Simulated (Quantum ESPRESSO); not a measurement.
## A self-consistent single point of YB4 (P4/mbm, 20 atoms in the cell) with Quantum ESPRESSO

Method of the run: LDA (PZ), GBRV 1.5 ultrasoft (LDA) pseudopotentials (plane waves; Quantum ESPRESSO 7.5).

Input:

```fortran
&CONTROL
   calculation = 'scf',
   prefix = 'yb4',
   outdir = './work',
   pseudo_dir = './',
   tprnfor = .true.,
   tstress = .true.,
/
&SYSTEM
   ibrav = 6,
   A = 7.0224230000,
   C = 3.9727420000,
   nat = 20,
   ntyp = 2,
   ecutwfc = 40,
   ecutrho = 320,
   occupations = 'smearing',
   smearing = 'mp',
   degauss = 0.0147,
/
&ELECTRONS
   conv_thr = 1.0d-10,
/
ATOMIC_SPECIES
Y     88.9058  y_lda_v1.4.uspp.F.UPF
B     10.8100  b_lda_v1.4.uspp.F.UPF
ATOMIC_POSITIONS {crystal}
Y     0.6823000000    0.1823000000    0.0000000000
Y     0.3177000000    0.8177000000    0.0000000000
Y     0.8177000000    0.6823000000    0.0000000000
Y     0.1823000000    0.3177000000    0.0000000000
B     0.4617000000    0.3242200000    0.5000000000
B     0.5383000000    0.6757800000    0.5000000000
B     0.6757800000    0.4617000000    0.5000000000
B     0.3242200000    0.5383000000    0.5000000000
B     0.9617000000    0.1757800000    0.5000000000
B     0.0383000000    0.8242200000    0.5000000000
B     0.1757800000    0.0383000000    0.5000000000
B     0.8242200000    0.9617000000    0.5000000000
B     0.0000000000    0.0000000000    0.2030300000
B     0.0000000000    0.0000000000    0.7969700000
B     0.5000000000    0.5000000000    0.7969700000
B     0.5000000000    0.5000000000    0.2030300000
B     0.0871700000    0.5871700000    0.5000000000
B     0.9128300000    0.4128300000    0.5000000000
B     0.4128300000    0.0871700000    0.5000000000
B     0.5871700000    0.9128300000    0.5000000000
K_POINTS {automatic}
4 4 7  0 0 0
```

The program printed (abridged):

```
     G-vector sticks info
     --------------------
     sticks:   dense  smooth     PW     G-vecs:    dense   smooth      PW
     Sum        4485    2241    657               127895    45247    7065

     bravais-lattice index     =            6
     lattice parameter (alat)  =      13.2705  a.u.
     unit-cell volume          =    1322.0897 (a.u.)^3
     number of atoms/cell      =           20
     number of atomic types    =            2
     number of electrons       =        92.00
     number of Kohn-Sham states=           55
     kinetic-energy cutoff     =      40.0000  Ry
     charge density cutoff     =     320.0000  Ry
     scf convergence threshold =      1.0E-10
     mixing beta               =       0.7000
     number of iterations used =            8  plain     mixing
     Exchange-correlation=  SLA  PZ   NOGX NOGC
                           (   1   1   0   0   0   0   0)

     crystal axes: (cart. coord. in units of alat)
               a(1) = (   1.000000   0.000000   0.000000 )
               a(2) = (   0.000000   1.000000   0.000000 )
               a(3) = (   0.000000   0.000000   0.565722 )

     reciprocal axes: (cart. coord. in units 2 pi/alat)
               b(1) = (  1.000000  0.000000  0.000000 )
               b(2) = (  0.000000  1.000000  0.000000 )
               b(3) = (  0.000000  0.000000  1.767651 )

     ./y_lda_v1.4.uspp.F.UPF
     Pseudo is Ultrasoft + core correction, Zval = 11.0
     Using radial grid of  885 points,  6 beta functions with:
     Q(r) pseudized with  8 coefficients,  rinner =    1.200   1.200   1.200
                                                       1.200   1.200

     ./b_lda_v1.4.uspp.F.UPF
     Pseudo is Ultrasoft + core correction, Zval =  3.0
     Using radial grid of  781 points,  4 beta functions with:
     Q(r) pseudized with  8 coefficients,  rinner =    1.100   1.100   1.100

     atomic species   valence    mass     pseudopotential
   [... lines left out ...]
        13        B      tau(  13) = (   0.0000000   0.0000000   0.1148586  )
        14        B      tau(  14) = (   0.0000000   0.0000000   0.4508638  )
        15        B      tau(  15) = (   0.5000000   0.5000000   0.4508638  )
        16        B      tau(  16) = (   0.5000000   0.5000000   0.1148586  )
        17        B      tau(  17) = (   0.0871700   0.5871700   0.2828612  )
        18        B      tau(  18) = (   0.9128300   0.4128300   0.2828612  )
        19        B      tau(  19) = (   0.4128300   0.0871700   0.2828612  )
        20        B      tau(  20) = (   0.5871700   0.9128300   0.2828612  )

     number of k points=    24  Methfessel-Paxton smearing, width (Ry)=  0.0147
                       cart. coord. in units 2pi/alat
        k(    1) = (   0.0000000   0.0000000   0.0000000), wk =   0.0178571
        k(    2) = (   0.0000000   0.0000000   0.2525216), wk =   0.0357143
        k(    3) = (   0.0000000   0.0000000   0.5050433), wk =   0.0357143
   [... 21 lines left out ...]

     Dense  grid:   127895 G-vectors     FFT dimensions: (  80,  80,  45)

     Smooth grid:    45247 G-vectors     FFT dimensions: (  54,  54,  32)

     Initial potential from superposition of free atoms

     starting charge      91.9811, renormalised to      92.0000
     Self-consistent Calculation

     iteration #  1     ecut=    40.00 Ry     beta= 0.70
     Davidson diagonalization with overlap
     ethr =  1.00E-02,  avg # of iterations =  2.0

     total energy              =    -473.06955327 Ry
     estimated scf accuracy    <       3.00580698 Ry

     iteration #  2     ecut=    40.00 Ry     beta= 0.70
     Davidson diagonalization with overlap
     ethr =  3.27E-03,  avg # of iterations =  4.8

     total energy              =    -473.75333611 Ry
     estimated scf accuracy    <       2.39277958 Ry

     iteration #  3     ecut=    40.00 Ry     beta= 0.70
     Davidson diagonalization with overlap
     ethr =  2.60E-03,  avg # of iterations =  3.0

     total energy              =    -474.30481807 Ry
     estimated scf accuracy    <       0.04432923 Ry

   [... 9 blocks of this kind left out ...]

     iteration # 13     ecut=    40.00 Ry     beta= 0.70
     Davidson diagonalization with overlap
     ethr =  6.50E-13,  avg # of iterations =  6.5

     total energy              =    -474.34380019 Ry
     estimated scf accuracy    <          5.3E-10 Ry

     iteration # 14     ecut=    40.00 Ry     beta= 0.70
     Davidson diagonalization with overlap
     ethr =  5.75E-13,  avg # of iterations =  2.0
     End of self-consistent calculation

          k = 0.0000 0.0000 0.0000 (  5695 PWs)   bands (ev):

   -29.9072 -29.8751 -29.8751 -29.8639 -10.3965 -10.2340 -10.2340 -10.1959
   -10.0605  -9.9879  -9.9879  -9.9608  -9.9544  -9.8987  -9.8174  -9.8174
    -3.1703  -2.6239   2.0700   2.0700   2.3123   2.9983   3.5755   3.5755
     4.7354   4.9515   5.4004   5.4288   6.0479   6.8288   6.8288   8.1394
     8.2327   8.2327   8.4118   8.4118   8.5029   8.5349   9.2098   9.7508
     9.8057   9.8057   9.8256  11.1122  11.1122  11.4305  11.7923  14.0321
    14.0321  14.3874  15.1935  15.1935  15.3355  15.4715  15.6682

          k = 0.0000 0.0000 0.2525 (  5643 PWs)   bands (ev):

   -29.9057 -29.8737 -29.8737 -29.8625 -10.3851 -10.2270 -10.2270 -10.1884
   -10.1066 -10.0245 -10.0245  -9.9951  -9.9497  -9.8940  -9.8135  -9.8135
    -3.0622  -2.6303   2.2197   2.2197   2.4048   2.9519   3.5547   3.5547
     3.6189   3.9715   6.1921   6.5506   6.6946   6.8822   6.8822   8.1017
     8.1017   8.1390   8.2980   8.2980   8.4521   8.5204   9.1071   9.1071
     9.2561   9.6100   9.9710  10.4787  11.8549  11.8549  12.8272  14.0302
    14.0975  14.0975  14.5017  14.5017  15.1278  15.4924  15.9083

   [... 22 blocks of this kind left out ...]

     the Fermi energy is    12.2649 ev

!    total energy              =    -474.34380019 Ry
     estimated scf accuracy    <          4.9E-11 Ry
     smearing contrib. (-TS)   =       0.00039866 Ry
     internal energy E=F+TS    =    -474.34419885 Ry

     The total energy is F=E-TS. E is the sum of the following terms:
     one-electron contribution =       5.85312805 Ry
     hartree contribution      =      46.72698281 Ry
     xc contribution           =    -158.19855471 Ry
     ewald contribution        =    -368.72575501 Ry

     convergence has been achieved in  14 iterations

     Forces acting on atoms (cartesian axes, Ry/au):

     atom    1 type  1   force =     0.00194269    0.00194269   -0.00000000
     atom    2 type  1   force =    -0.00194269   -0.00194269    0.00000000
     atom    3 type  1   force =    -0.00194269    0.00194269    0.00000000
   [... lines left out ...]
     atom    8 type  2   force =    -0.00252403    0.00185229   -0.00000000
     atom    9 type  2   force =    -0.00185229    0.00252403    0.00000000
     atom   10 type  2   force =     0.00185229   -0.00252403    0.00000000
     atom   11 type  2   force =     0.00252403    0.00185229    0.00000000
     atom   12 type  2   force =    -0.00252403   -0.00185229    0.00000000
     atom   13 type  2   force =     0.00000000    0.00000000    0.00076571
     atom   14 type  2   force =     0.00000000    0.00000000   -0.00076571
     atom   15 type  2   force =     0.00000000    0.00000000   -0.00076571
     atom   16 type  2   force =     0.00000000    0.00000000    0.00076571
     atom   17 type  2   force =    -0.00221138   -0.00221138   -0.00000000
     atom   18 type  2   force =     0.00221138    0.00221138    0.00000000
     atom   19 type  2   force =     0.00221138   -0.00221138   -0.00000000
     atom   20 type  2   force =    -0.00221138    0.00221138    0.00000000

     Total force =     0.012250     Total SCF correction =     0.000006

          total   stress  (Ry/bohr**3)                   (kbar)     P=      -10.46
  -0.00005638   0.00000000   0.00000000           -8.29        0.00        0.00
   0.00000000  -0.00005638   0.00000000            0.00       -8.29        0.00
   0.00000000   0.00000000  -0.00010062            0.00        0.00      -14.80

   JOB DONE.
```

The run converged in 14 iterations.

The starting cell comes from a database of computed structures (which also holds hypothetical and non-ambient phases and stackings), without a prior relaxation at this level. Its lattice was rescaled by a random factor within 2.5 % of one.

Cost on one core of a shared machine: roughly 5 min.
